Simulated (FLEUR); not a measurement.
# FLEUR on DyCu (P4mm, 2 atoms in the cell)

No slip was planted in this input, yet its SCF did not converge at the first settings. Method: DFT, LDA (Vosko-Wilk-Nusair), all-electron FLAPW (FLEUR), scalar-relativistic valence.

Input as run:

```xml
<?xml version="1.0" encoding="UTF-8" standalone="no"?>
<fleurInput fleurInputVersion="0.39">
   <comment>
      DyCu FLAPW                                                                                          
   </comment>
   <calculationSetup>
      <cutoffs Kmax="3.9" Gmax="13.7" GmaxXC="13.7" numbands="0"/>
      <scfLoop itmax="60" minDistance="0.00001" maxIterBroyd="15" imix="Anderson" alpha="0.05" precondParam="0.0" spinf="2.0"/>
      <coreElectrons ctail="T" frcor="F" kcrel="0" coretail_lmax="0"/>
      <xcFunctional name="vwn" relativisticCorrections="F"/>
      <magnetism jspins="2"/>
      <soc l_soc="F" theta="0.0" phi="0.0" spav="F"/>
      <expertModes spex="0" secvar="F"/>
      <geometryOptimization l_f="T" forcealpha="1.0" forcemix="BFGS" epsdisp="0.00001" epsforce="0.00001"/>
      <ldaU l_linMix="F" mixParam="0.05" spinf="1.0"/>
   </calculationSetup>
   <cell>
      <bzIntegration valenceElectrons="31.0" mode="hist" fermiSmearingEnergy="0.00367493">
         <kPointListSelection listName="default-1"/>
         <!-- k-points included here -->
         <xi:include xmlns:xi="http://www.w3.org/2001/XInclude" href="kpts.xml"> </xi:include>
      </bzIntegration>
      <!-- symmetry operations included here -->
      <xi:include xmlns:xi="http://www.w3.org/2001/XInclude" href="sym.xml"> </xi:include>
      <bulkLattice scale="1.0">
         <bravaisMatrix>
            <row-1>    6.5257156371000002     0.0000000000000000     0.0000000000000000</row-1>
            <row-2>    0.0000000000000000     6.5257156371000002     0.0000000000000000</row-2>
            <row-3>    0.0000000000000000     0.0000000000000000     6.5257156371000002</row-3>
         </bravaisMatrix>
      </bulkLattice>
   </cell>
   <atomSpecies>
      <species name="Dysprosium5.000" element="Dy" atomicNumber="66">
         <mtSphere radius="2.62" gridPoints="903" logIncrement="0.015"/>
         <atomicCutoffs lmax="10" lnonsphr="8"/>
         <electronConfig flipSpins="F">
            <coreConfig>(1s1/2) (2s1/2) (2p1/2) (2p3/2) (3s1/2) (3p1/2) (3p3/2) (4s1/2) (3d3/2) (3d5/2) (4p1/2) (4p3/2) (4d3/2) (4d5/2)</coreConfig>
            <valenceConfig>(5s1/2) (5p1/2) (5p3/2) (6s1/2) (4f5/2) (4f7/2)</valenceConfig>
            <stateOccupation state="(4f5/2)" spinUp="3.0" spinDown="1.2857142857143"/>
            <stateOccupation state="(4f7/2)" spinUp="4.0" spinDown="1.7142857142857"/>
         </electronConfig>
         <energyParameters s="6" p="6" d="5" f="4"/>
         <lo type="SCLO" l="0" n="5" eDeriv="0"/>
         <lo type="SCLO" l="1" n="5" eDeriv="0"/>
      </species>
      <species name="Copper (Cu)" element="Cu" atomicNumber="29">
         <mtSphere radius="2.62" gridPoints="903" logIncrement="0.014"/>
         <atomicCutoffs lmax="10" lnonsphr="8"/>
         <electronConfig flipSpins="F">
            <coreConfig>(1s1/2) (2s1/2) (2p1/2) (2p3/2) (3s1/2) (3p1/2) (3p3/2)</coreConfig>
            <valenceConfig>(4s1/2) (3d3/2) (3d5/2)</valenceConfig>
            <stateOccupation state="(4s1/2)" spinUp="0.5" spinDown="0.5"/>
         </electronConfig>
         <energyParameters s="4" p="4" d="3" f="4"/>
         <lo type="HELO" l="2" n="4" eDeriv="0"/>
      </species>
   </atomSpecies>
   <atomGroups>
      <atomGroup species="Dysprosium5.000">
         <relPos label="                   1">.0000000000 .0000000000 .0144790000</relPos>
         <force calculate="T" relaxXYZ="TTT"/>
      </atomGroup>
      <atomGroup species="Copper (Cu)">
         <relPos label="                   2">1.000/2.000 1.000/2.000 1.000/2.000</relPos>
         <force calculate="T" relaxXYZ="TTT"/>
      </atomGroup>
   </atomGroups>
   <output dos="F" band="F" slice="F">
      <checks vchk="F" cdinf="F"/>
      <bandDOS minEnergy="-.5*Htr" maxEnergy="0.5*Htr" sigma="0.015" storeEVData="T"/>
      <vacuumDOS vacdos="F" integ="F" star="F" nstars="0" locx1="0.0" locy1="0.0" locx2="0.0" locy2="0.0" nstm="0" tworkf="0.0"/>
      <unfoldingBand unfoldBand="F" supercellX="1" supercellY="1" supercellZ="1"/>
      <plotting iplot="0" polar="F">
         <plot TwoD="T" vec1="  1.0  0.0  0.0" vec2="  0.0  1.0  0.0" vec3="  0.0  0.0  1.0" zero="  0.0  0.0  0.0" file="plot"/>
      </plotting>
      <chargeDensitySlicing numkpt="0" minEigenval="0.0" maxEigenval="0.0" nnne="0" pallst="F"/>
      <specialOutput eonly="F"/>
      <magneticCircularDichroism mcd="F" energyLo="-10.0" energyUp="0.0"/>
   </output>
  <!-- We include the file relax.xml here to enable relaxations (see documentation) -->
  <xi:include xmlns:xi="http://www.w3.org/2001/XInclude" href="relax.xml"> <xi:fallback/> </xi:include>
</fleurInput>

<!--
Command line when calling inpgen (only for documentation purposes):
inpgen -f inp.txt

Initial (original) inpgen input (only for documentation purposes):
DyCu FLAPW
&input film=f /
1.0000000000 0.0000000000 0.0000000000
0.0000000000 1.0000000000 0.0000000000
0.0000000000 0.0000000000 1.0000000000
6.5257156371
1.0 1.0 1.0

2
66 0.0000000000 0.0000000000 0.0144790000 : 5.00
29 0.5000000000 0.5000000000 0.5000000000 : 0.00

&comp jspins=2 /
&exco xctyp='vwn' /
&kpt div1=4 div2=4 div3=4 gamma=t /
&end /
-->
```

Log, with long lists cut:

```
 Iteration:     1   Distance:      82.92407324 me/bohr^3
 Iteration:     2   Distance:      37.65079739 me/bohr^3
 Iteration:     3   Distance:      21.19488891 me/bohr^3
 Iteration:     4   Distance:      45.08694686 me/bohr^3
 Iteration:     5   Distance:      47.44624958 me/bohr^3
   [... 51 lines left out ...]
 Iteration:    57   Distance:       0.00010023 me/bohr^3
 Iteration:    58   Distance:       0.00009903 me/bohr^3
 Iteration:    59   Distance:       0.00008832 me/bohr^3
 Iteration:    60   Distance:       0.00008259 me/bohr^3
 Run finished successfully
 Stop message:
   all done

[file out, last iteration]
             iter=     60
[...]
          total density-effective poten   -2.3429041974E+04
          total charge density-energy d   -3.2166519649E+02
 Updated energy parameters for spin:           1
 Updated energy parameters for spin:           2
[...]
 fermi energy and band-weighting factors:

[...]
FERMIE:
   [... lines left out ...]
          first approx. to ef    (T=0)  :   0.318740 htr   (energy of the highest occ. eigenvalue)
FERHIS:  Fermi-Energy by histogram:
          bandgap                     :   0.000185 htr
          charge neutrality (T=0)     :   0.015625    (zero if the highest occ. eigenvalue is "entirely" occupied)
     EF_NEWTON:  Adjust Fermi-Energy by Newton-Method.
 Direct bandgap for spin            1 :    4.3484324623159432E-002  Htr
 Direct bandgap for spin            2 :    1.0951504821421487E-003  Htr
 ---->    free energy=                    -13813.0342357860 htr
   [... lines left out ...]
SPIN-2 FORCE FOR ATOM TYPE=  2  X=  3.263   Y=  3.263   Z=  3.263      FX_SP = 0.000000 FY_SP = 0.000000 FZ_SP = 0.000438
 ***** TOTAL FORCES ON ATOMS *****
 TOTAL FORCE FOR ATOM TYPE=  1  X=  0.000   Y=  0.000   Z=  0.094
                       FX_TOT= 0.000000 FY_TOT= 0.000000 FZ_TOT=-0.002567
 TOTAL FORCE FOR ATOM TYPE=  2  X=  3.263   Y=  3.263   Z=  3.263
                       FX_TOT= 0.000000 FY_TOT= 0.000000 FZ_TOT= 0.002575
No new postions, force convergence required= 0.00001; max force distance= 0.00000
---->    distance of charge densities for spin  1                 it=   60:     0.000002 me/bohr**3
---->    distance of charge densities for spin  2                 it=   60:     0.000082 me/bohr**3
---->    distance of charge densities for it=   60:     0.000082 me/bohr**3
---->    distance of spin densities for it=   60:     0.000083 me/bohr**3
GENERALIZED ANDERSON MIXING: alpha=   0.05000 History-length=3
     ******* it= 60  is completed********
```

Task: Which changes of the SCF settings fix it?

Result: One answer among several that fit: Convergence came with: alpha: 0.05 → 0.2; imix: Anderson → Pulay; maxIterBroyd: 15 → 20; fermiSmearingEnergy: 0.00367493 Htr → 0.00734986 Htr. Each change was made alone. The first three agree within 1 meV/atom. The run with the larger smearing ends at a clearly lower energy: these are free energies, which depend on the smearing, so it can't be compared directly with the others.

| change | ending | iterations | energy (eV/atom) | net moment (μB/atom) |
|---|---|---|---|---|
| precondParam: 0 → 0.3 | not converged | 60 | – | – |
| alpha: 0.05 → 0.2 | converged | 42 | -187935.9049 | 2.30 |
| imix: Anderson → Pulay | converged | 44 | -187935.9049 | 2.30 |
| maxIterBroyd: 15 → 20 | converged | 53 | -187935.9049 | 2.30 |
| fermiSmearingEnergy: 0.00367493 Htr → 0.00734986 Htr | converged | 33 | -187936.1347 | 2.34 |

The starting cell comes from a database of computed structures (which also holds hypothetical and non-ambient phases and stackings), without a prior relaxation at this level. Its lattice was rescaled by up to half a per cent. One atom was moved a little off its site on purpose. Spin-orbit coupling is off, and no Hubbard U acts on the Dy 4f shell, which plain LDA describes poorly, so the moments show only where the SCF ended.
